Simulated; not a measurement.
Base system: KI in the rock salt structure (space group Fm-3m, No. 225; a = 7.092 Å).

Method: r2SCAN (plane waves to 500 eV, PAW, no SOC).

For the base:

The electron mass comes out as 0.34 mₑ (at Γ), the gap character comes out as direct at Γ and the hole mass is 0.50, 2.6, 2.6 mₑ (at Γ).

Now apply this change: a hydrostatic pressure of 3 GPa, with the rock salt structure kept (real KI takes the CsCl-type structure at this pressure).

Task: Estimate the effect on the electron mass.

Result: The electron mass changes from 0.34 mₑ (at Γ) to 0.31 mₑ (at Γ).

Task: How does this affect the gap character?

Result: The gap character remains direct at Γ.

Task: What does the calculation give for the hole mass after the change?

Result: The hole mass (degenerate bands, along [100]) goes from 0.50, 2.6, 2.6 mₑ (at Γ) to 0.39, 2.1, 2.1 mₑ (at Γ).

Spin-orbit coupling, missing from the scalar runs, can matter with I. Load acts through the strain it causes; cell and atoms are relaxed under it. Masses are band curvatures over ±0.01 Å⁻¹ around the edge. No phonon test of stability was made.

The program is a quantum-chemistry and plane-wave code.
